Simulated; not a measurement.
An input (Kohn–Sham DFT with the PBE functional, run with PAW and 420 eV plane waves, no spin-orbit coupling, earlier PAW set):

Input:
```yaml
crystal:
  lattice:
    - [2.8847124385, 0, 0]
    - [0, 2.8847124385, 0]
    - [1.4423562193, -1.4423562193, 1.9856989484]
  atoms:
    - { symbol: H, position: [0, 0, 0] }
    - { symbol: Li, position: [0.5, 0.5, 0] }
basis: { ecutwfc: 420, ecutrho_ratio: 4, xc_grid: 2, fft_grid_basis: typed }
kpoints: { mp_grid: { grid: [14, 14, 14] } }
hamiltonian:
  xc: pbe
  dispersion: none
  pseudopotentials: { paw: { folder: ./paw }, kind: paw }
scf: { occupations: { method: fermi_dirac, width: 0.05 } }
relax: { f_tol: 0.005, max_steps: 50, cell: { stress_tol: 0.01, fix: [a, b, gamma] } }
output: { forces: true, stress: true }
checkpoint: { write: state.ck, write_every: 1000 }
```

Which symmetry and how many k-points will the program report, and about how many plane waves at Γ?

Space group I4/mmm (ITA 139) with 16 operations, k-points 244 of 2744, and 331 plane waves at Γ.

And the final pressure?

-1.00 GPa (compression positive).

The cells carry an imposed strain or load. Whether these cells are dynamically stable was not tested. The cell was made from LiH in the rock salt structure (space group Fm-3m, No. 225) by this change: biaxial strain +1.80 %, plane normal [001], relaxed out of plane.
